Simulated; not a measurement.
# Amorphous Si₄₅N₆₀

It comes from a melt-quench run on a machine-learned potential (CHGNet), relaxed afterwards by DFT. N atoms were pushed apart under 1.9 Å during the dynamics, to hinder bonds among them. The hot cell started wider than the set density and was brought back towards it in steps. It is the lowest in DFT energy of 2 quenches. It is a model cell: composition and starting density were chosen by hand, and all elements were melted together. No dispersion term was used.

Methods: PBE, scalar-relativistic without spin-orbit coupling; r2SCAN, scalar-relativistic without spin-orbit coupling. Geometry, pressure, stress and energy are those of the PBE run. Its sampling: a 2×2×2 Γ-centred mesh; Fermi-Dirac width 0.02 eV; no spin polarisation. Other functionals are single points at the zone centre (r2SCAN at 500 eV), free to take moments where seeds were set. At PBE the levels at the filled edge of the gap are localised (band-tail or defect states), and the nearest spread-out levels lie 3.1 eV apart at the zone centre.

The number of atoms in the cell is 105, the density (held, not predicted) comes out as 2.94 g/cm³ and the volume per atom is 11.33 Å³. The pressure on a 2×2×2 Γ-centred mesh is -2.05 GPa and the largest force and stress component on that mesh (the relaxation ran on the zone centre alone) comes out as 0.11 eV/Å and 5.1 GPa. The energy relative to beta Si3N4 (lowest mix at this level among the phases computed, not always the ambient ones) is 0.345 eV/atom. The level gap on a 2×2×2 Γ-centred mesh (PBE) is 2.39 eV and the level gap at the zone centre (PBE) is 2.40 eV. The level gap at the zone centre (r2SCAN) comes out as 2.84 eV.

Bonds are counted up to Si-Si 2.60 Å, Si-N 2.12 Å, N-N 1.70 Å. Two cations that share two anions don't count as bonded, nor two that share one unless they lie closer than Si-Si 2.38 Å.

| Quantity | Result |
|---|---|
| Mean coordination of Si by anions | 4.07 (42 with 4, 3 with 5) |
| Mean coordination of N | 3.05 (2 with 2, 53 with 3, 5 with 4) |
| Mean Si-N bond | 1.779 Å (spread 0.064 Å, 183 counted) |
| Bond angle at Si | mean 109.1°, spread 16.0° |

Its density started from a set value of 2.94 g/cm³. The quench (nominally 600 K/ps over its main leg) was far faster than any real one, so the model tends to hold more defects than a real film. A cell of this size samples the disorder only roughly. The volume was held where the preparation left it, at a PBE pressure of -2.0 GPa (tension). Stress components on the final sampling reach 5.1 GPa.
